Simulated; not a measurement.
The parent structure is InSb in the rock salt structure (space group Fm-3m, No. 225; a = 6.0878 Å). Axes: x, y, z lie along the cube axes.

The values are results of r2SCAN, spin-orbit coupling left out, not measurements.

The change: the cell is scaled by 0.9889 in all directions; the atoms relax in the strained cell.

Problem. Predict the stress tensor and what it implies for the stiffness.

Solution. Stress of the strained cell less that of the base (GPa, compression positive):
```
    2.0     0.0     0.0
    0.0     2.0     0.0
    0.0     0.0     2.0
```

With tension positive, B = −ΔP/(ΔV/V₀) with ΔV/V₀ = -0.0329 gives secant stiffness values (nonlinear terms included at this strain): B ≈ 61 GPa.

As a check, the harmonic strain energy ½ V₀ σ:ε is 5.9 meV/atom; the computed energy rise is 5.6 meV/atom.

No symmetry-breaking start was tried, so stability is untested. This is not the ambient-pressure structure of InSb.
